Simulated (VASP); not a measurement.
# SnO2: transverse stress against strain

SnO2 (rutile, P4_2/mnm, 12.615 Å³/atom and stress up to 0.16 GPa in the relaxed cell, c along z) under a strain ε along a (axis x), the other axes held. PBE in VASP (plane waves, PAW), 600 eV, 8×8×10 Γ-centred mesh, Gaussian smearing 0.05 eV; ions are relaxed, or left where forces stay under 0.02 eV/Å, within the symmetry of each cell. Against the start cell, which lies near the measured one, the relaxed cell differs by 5.6 % in volume and 1.6 % in c; the values below rest on it. Stress is positive for a compressed cell.

Here s stands for strain and y for stress zz.

```csv
strain (%),stress zz (GPa)
-2.00,2.62
-1.50,1.97
0.00,0.00
1.50,-1.84
2.00,-2.41
3.00,?
```

Fit y against s with a straight line, and predict the withheld value at s = 3.00.

Means: s 0, y 0.068. About the means, the sum of products is -15.775 and the sum of squares of s is 12.500; the slope is their ratio. Least squares gives y = 0.068 - 1.2620·s. Residuals (row less fit): 0.028, 0.009, -0.068, -0.015, 0.046; standard error 0.051 (degrees of freedom: 3). The slope gives the elastic constant C13 = 126 ± 1 GPa (± standard error of the fit, which holds the terms cut off). At the withheld row, y = 0.068 - 1.2620 × 3.0 = -3.718 GPa. The calculation gives -3.51 GPa, 0.208 GPa above the prediction (3.4 % of the range of y in the table). The row lies outside the fitted rows, so this is an extrapolation. From the scatter of the fitted rows alone, a prediction at this place has a standard error of 0.071 GPa, so the miss is 2.9 times that.

A polynomial of degree 2 through the 8 other runs of the series gives -3.53 there, so most of the miss is curvature that the fit leaves out. Rows are the converged runs of the series near zero and its far end, less any whose ions stayed unrelaxed beside relaxed ones; series whose fitted rows scatter by over a few per cent of the range, as at a crossing or softening among them, aren't shown in this form. Most that stay on the fit to the last digits aren't either.
